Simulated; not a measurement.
Take AlN in the zinc blende structure (space group F-43m, No. 216; a = 4.403 Å) as the base. Axes: x, y, z lie along the cube axes.

Computed with Kohn–Sham DFT with the PBE functional, run with PAW and 420 eV plane waves, scalar-relativistic without spin-orbit coupling.

For the base:

The band gap is 3.31 eV.

Now apply this change: a free-standing slab of 1 layer (2 atoms, 2 a layer) is cut normal to [110], with 15 Å of vacuum and the in-plane cell held at bulk.

Q: Estimate the effect on the band gap.

A: The band gap falls by 2.10 eV, from 3.31 eV to 1.21 eV.

Q: What happens to the gap character?

A: The gap character comes out as indirect, U → Γ.

Whether these cells are dynamically stable was not tested. This is not the structure that AlN has at room temperature and ambient pressure. k-point labels follow each cell's own Brillouin zone.
